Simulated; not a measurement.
Take AlRu in the CsCl type structure (space group Pm-3m, No. 221; a = 2.983 Å; relaxed with 0.1 eV smearing) as the base. Axes: x, y, z lie along the cube axes.

All numbers come from r2SCAN, no spin-orbit coupling.

Strains are applied to the cell and any free atomic positions relax.

One change was made to it. Results:

The shortest interatomic distance shrinks by 0.0256 Å (2.583 Å → 2.558 Å); the energy goes up by 14 meV/atom.

Problem. What was done to the base?
A) uniaxial strain ε_zz = −2.50 %
B) uniaxial strain ε_zz = −0.50 %
C) uniaxial strain ε_zz = −2.00 %
D) uniaxial strain ε_zz = −3.00 %

Solution. D, uniaxial strain ε_zz = −3.00 %. For comparison, the energy relative to the base in the other runs: uniaxial strain ε_zz = −2.50 % gives +9.5 meV/atom; uniaxial strain ε_zz = −2.00 % gives +6.0 meV/atom; uniaxial strain ε_zz = −0.50 % gives +0.4 meV/atom.

Stability against distortions was not tested. All final runs are without spin polarisation.
